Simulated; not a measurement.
Output of an unnamed-code run (abridged):

```
Pseudopotentials: kind: paw
Pseudopotential: Si, paw, valence charge 4
Pseudopotential: Ru, paw, valence charge 16
Crystal: 8 atoms, lattice volume = 107.079 Å³
Basis set: ecut = 420 eV, 2103 PW (Γ), exchange–correlation on 64×64×64 points (8 copies of the dense FFT grid, shifted against one another)
Bands: 48, of which v1, the nominal top of the filled ones, is band 40 counted from 1 (39 counted from 0)
Symmetry: 12 space group operations
Space group: P213 (ITA 198), of the structure as read, at distance tolerance 4.7e-5 Å
k-points: 24 of 343 (time reversal used)
Initial density: superposition of atomic densities (neutral atoms: chi_scale 0, normalization atom), corrected by the library's trained network
Initial wavefunctions: pseudopotential atomic-orbital guess
Eigensolver: davidson
Functional: x = pbe(κ = 0.804, μ = 0.2195149727645171), c = pbe(β = 0.06672455060314922)
SCF iter   1: F=—  HF=-26063.064762 eV  |F-HF|=—  |Δ(HF+E_count)|=         —  Δρ=1.00e-2  dr2=4.42e-2  ethr=1.77e-3  ⟨swp⟩=6.1  Hψ=4309  notcnv=0  defer=3
all-band conjugate gradients solve this SCF's bands
preconditioner: auto → Resta (q_TF=auto, 2.599 Å⁻¹)
SCF iter   2: F=—  HF=-26063.058686 eV  |F-HF|=—  |Δ(HF+E_count)|=   6.08e-3  Δρ=5.09e-3  dr2=1.16e-2  ethr=5.52e-5  ⟨swp⟩=1.1  Hψ=1347  notcnv=0  defer=18
SCF iter   3: F=—  HF=-26063.057182 eV  |F-HF|=—  |Δ(HF+E_count)|=   1.50e-3  Δρ=5.72e-4  dr2=1.89e-4  ethr=1.45e-5  ⟨swp⟩=2.8  Hψ=2104  notcnv=0  defer=18
SCF iter   4: F=—  HF=-26063.057177 eV  |F-HF|=—  |Δ(HF+E_count)|=   5.25e-6  Δρ=1.06e-4  dr2=1.13e-5  ethr=2.37e-7  ⟨swp⟩=2.7  Hψ=2083  notcnv=0  defer=18
SCF iter   5: F=—  HF=-26063.057123 eV  |F-HF|=—  |Δ(HF+E_count)|=   5.38e-5  Δρ=2.45e-5  dr2=3.83e-7  ethr=1.41e-8  ⟨swp⟩=2.0  Hψ=1687  notcnv=0  defer=18
SCF iter   6: F=-26063.057123 eV  HF=-26063.057123 eV  |F-HF|=4.73e-9  |Δ(HF+E_count)|=   1.35e-8  Δρ=5.44e-6  dr2=2.12e-8  ethr=1.25e-10  ⟨swp⟩=8.9  Hψ=4994  notcnv=0
SCF 1 converged in 6 iterations: F = -26063.057123 eV  dr2 = 2.12e-8
SCF converged after 6 iterations
Free energy (F): -26063.057123 eV
Harris-Foulkes:  -26063.057123 eV  (|F-HF|=4.73e-9)
Internal energy: -26063.046869 eV  (E = F + TS)
E sigma→0 (E₀):  -26063.051996 eV
Entropy (-TS):   -0.010254 eV (-1.282 meV/atom)
Fermi energy:    17.666093 eV
--- Per-component energies (eV) ---
  E_band       = -395.856571
  E_kinetic    = 2238.839346
  E_local      = -7103.888794  (includes V_loc(G=0)·N_el)
  E_nonlocal   = 1473.241105
  E_hartree    = 2525.077780
  E_xc         = -991.444979
  E_vxc        = -1155.544949  (∫ρ·V_xc dr)
  E_paw        = -15895.376437  (= ΣΔE_a)
  E_vpaw       = -898.652620  (= ΣTr[D̂ρ^β])
  E_aug_tail   = -0.000675  (compensation charges beyond the density's cutoff)
  E_ewald      = -8309.494214
  E_smearing   = -0.010254  (= −TS)
  E_closure    = 0.000000  (closes the sum)
  Σ components = -26063.057123   (vs F -26063.057123, Δ=0.00e0)
--- Forces (eV/Å), atoms counted from 1 ---
  atom   1  Si     0.01122025    -0.01122025     0.01122025
  atom   2  Si    -0.01122025     0.01122025     0.01122025
  atom   3  Si     0.01122025     0.01122025    -0.01122025
  atom   4  Si    -0.01122025    -0.01122025    -0.01122025
  atom   5  Ru     0.03876629    -0.03876629     0.03876629
  atom   6  Ru    -0.03876629     0.03876629     0.03876629
  atom   7  Ru     0.03876629     0.03876629    -0.03876629
  atom   8  Ru    -0.03876629    -0.03876629    -0.03876629
  max |Σ_I F_I| component: 9.02e-17 eV/Å
--- Stress (GPa, compression-positive) ---
       -1.965286       0.000000      -0.000000
        0.000000      -1.965286       0.000000
       -0.000000       0.000000      -1.965286
  P = ⅓ Tr σ = -1.9653 GPa (-19.653 kbar)
  The stress holds the Pulay correction. Without it, at fixed plane waves, as pw.x and ABINIT print it: P = -2.0225 GPa
--- Band table (eV; the first three rows and the last of 24) ---
  k-point 0: bands = ["-55.0588", "-55.0145", "-55.0145", "-55.0145", "-25.2885", "-25.2885", "-25.2885", "-25.1266", "-25.1066", "-25.1066", "-25.1066", "-24.9630", "-24.9630", "-24.9060", "-24.9060", "-24.9060", "5.3060", "9.3683", "9.3683", [...]
  k-point 1: bands = ["-55.0571", "-55.0205", "-55.0139", "-55.0107", "-25.3057", "-25.2915", "-25.2642", "-25.1335", "-25.1313", "-25.1124", "-25.0740", "-24.9616", "-24.9558", "-24.9120", "-24.9113", "-24.9029", "5.4487", "8.8215", "9.3973", [...]
  k-point 2: bands = ["-55.0524", "-55.0282", "-55.0125", "-55.0091", "-25.3142", "-25.2992", "-25.2357", "-25.1525", "-25.1450", "-25.1250", "-25.0373", "-24.9600", "-24.9398", "-24.9247", "-24.9197", "-24.9042", "5.8637", "8.1174", "9.4918", [...]
  k-point 23: bands = ["-55.0303", "-55.0291", "-55.0218", "-55.0208", "-25.2818", "-25.2779", "-25.2575", "-25.2522", "-25.0944", "-25.0877", "-25.0553", "-25.0477", "-24.9111", "-24.9077", "-24.8960", "-24.8933", "8.2746", "8.4835", "8.8408", [...]
```

The structure:

```xyz
8
Lattice="4.7486 0.0000 0.0000 0.0000 4.7486 0.0000 0.0000 0.0000 4.7486" Properties=species:S:1:pos:R:3 pbc="T T T"
Si     0.7713     1.6030     3.1456
Si     1.6030     3.1456     0.7713
Si     3.1456     0.7713     1.6030
Si     3.9774     3.9774     3.9774
Ru     4.1341     2.9888     1.7598
Ru     2.9888     1.7598     4.1341
Ru     1.7598     4.1341     2.9888
Ru     0.6145     0.6145     0.6145
```

Question: Write an input that gives this output.

Answer: Other spellings and defaults could give the same log, and not every line can be read from it. The input that was run (DFT, PBE, plane waves, default PAW files):

Unnamed-code input:
```yaml
# SiRu
crystal:
  lattice:
    - [4.74862300, 0.00000000, 0.00000000]
    - [0.00000000, 4.74862300, 0.00000000]
    - [0.00000000, 0.00000000, 4.74862300]
  atoms:
    - { symbol: Si, position_ang: [0.77127135, 1.60304015, 3.14558285] }
    - { symbol: Si, position_ang: [1.60304015, 3.14558285, 0.77127135] }
    - { symbol: Si, position_ang: [3.14558285, 0.77127135, 1.60304015] }
    - { symbol: Si, position_ang: [3.97735165, 3.97735165, 3.97735165] }
    - { symbol: Ru, position_ang: [4.13410370, 2.98883080, 1.75979220] }
    - { symbol: Ru, position_ang: [2.98883080, 1.75979220, 4.13410370] }
    - { symbol: Ru, position_ang: [1.75979220, 4.13410370, 2.98883080] }
    - { symbol: Ru, position_ang: [0.61451930, 0.61451930, 0.61451930] }
basis:
  ecutwfc: 420.0
kpoints:
  mp_grid:
    grid: [7, 7, 7]
hamiltonian:
  xc: pbe
  pseudopotentials:
    kind: paw
scf:
  occupations:
    method: fermi_dirac
    width: 0.05
output:
  forces: true
  eigenvalues: true
  stress: true
```

The starting cell comes from a database of computed structures (which also holds hypothetical and non-ambient phases and stackings), without a prior relaxation at this level. Its lattice was rescaled by a random factor within 2.5 % of one. Spin polarisation is off. The unnamed code's pressure includes its estimate of the finite-basis (Pulay) stress.

The unnamed code is a first-principles code.
